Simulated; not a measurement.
A computed series for CoAs3: pressure series

Start from CoAs3 (space group Im-3, No. 204; a = 8.1506 Å; non-magnetic).

Cell and atoms are relaxed at each pressure.

The values are results of Kohn–Sham DFT with the PBEsol functional, run with PAW and 420 eV plane waves, spin-orbit coupling left out, not measurements.

Notes on the quantities. enthalpy: H = E + PV relative to the base's energy.

```csv
change,shortest interatomic distance,density,enthalpy
base,2.310 Å,6.96 g/cm³,–
pressure −2 GPa,2.322 Å,6.85 g/cm³,-0.21 eV/atom
pressure −1 GPa,2.316 Å,6.91 g/cm³,-0.11 eV/atom
pressure 0.3 GPa,2.308 Å,6.98 g/cm³,+0.03 eV/atom
pressure 0.7 GPa,2.306 Å,7.00 g/cm³,+0.07 eV/atom
pressure 1.5 GPa,2.301 Å,7.04 g/cm³,+0.16 eV/atom
```

Load acts through the strain it causes; cell and atoms are relaxed under it. Whether these cells are dynamically stable was not tested. Seeded moments were not kept for the base. The final runs are not spin-polarised.
